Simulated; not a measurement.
A structure of (MgSe)4/(HgSe)5 zinc blende (111) superlattice on MgSe (MgSe held in this type, which need not be the stable form) off equilibrium:

```yaml
crystal:
  lattice:
    - [4.23909, 0.00000, 0.00000]
    - [-2.11954, 3.67116, 0.00000]
    - [0.00000, 0.00000, 32.52367]
  atoms:
    - { symbol: Mg, position: [0.00000, 0.00000, 0.00000] }
    - { symbol: Se, position: [0.00000, 0.00000, 0.07982] }
    - { symbol: Mg, position: [0.33333, 0.66667, 0.10642] }
    - { symbol: Se, position: [0.33333, 0.66667, 0.18624] }
    - { symbol: Mg, position: [0.66667, 0.33333, 0.21284] }
    - { symbol: Se, position: [0.66667, 0.33333, 0.29266] }
    - { symbol: Mg, position: [0.00000, 0.00000, 0.31926] }
    - { symbol: Se, position: [0.00000, 0.00000, 0.39908] }
    - { symbol: Hg, position: [0.33333, 0.66667, 0.42779] }
    - { symbol: Se, position: [0.33333, 0.66667, 0.51394] }
    - { symbol: Hg, position: [0.66667, 0.33333, 0.54266] }
    - { symbol: Se, position: [0.66667, 0.33333, 0.62880] }
    - { symbol: Hg, position: [0.00000, 0.00000, 0.65752] }
    - { symbol: Se, position: [0.00000, 0.00000, 0.74367] }
    - { symbol: Hg, position: [0.33333, 0.66667, 0.77238] }
    - { symbol: Se, position: [0.33333, 0.66667, 0.85853] }
    - { symbol: Hg, position: [0.66667, 0.33333, 0.88725] }
    - { symbol: Se, position: [0.66667, 0.33333, 0.97339] }
```

The numbers are results of PBE (plane waves to 420 eV, PAW), not measurements. No spin–orbit coupling. Its k-point mesh 9×9×1, Fermi–Dirac width 0.01 eV.

What forces act on the atoms (eV/Å, in the order given), and what is the pressure?


```csv
atom,Fx,Fy,Fz
Mg1,0.000,0.000,-0.216
Se2,0.000,0.000,0.137
Mg3,0.000,0.000,-0.129
Se4,0.000,0.000,0.128
Mg5,0.000,0.000,-0.131
Se6,0.000,0.000,0.150
Mg7,0.000,0.000,-0.176
Se8,0.000,0.000,-0.135
Hg9,0.000,0.000,0.515
Se10,0.000,0.000,-0.507
Hg11,0.000,0.000,0.463
Se12,0.000,0.000,-0.472
Hg13,0.000,0.000,0.465
Se14,0.000,0.000,-0.472
Hg15,0.000,0.000,0.490
Se16,0.000,0.000,-0.521
Hg17,0.000,0.000,0.547
Se18,0.000,0.000,-0.135
```

Pressure: 1.78 GPa.
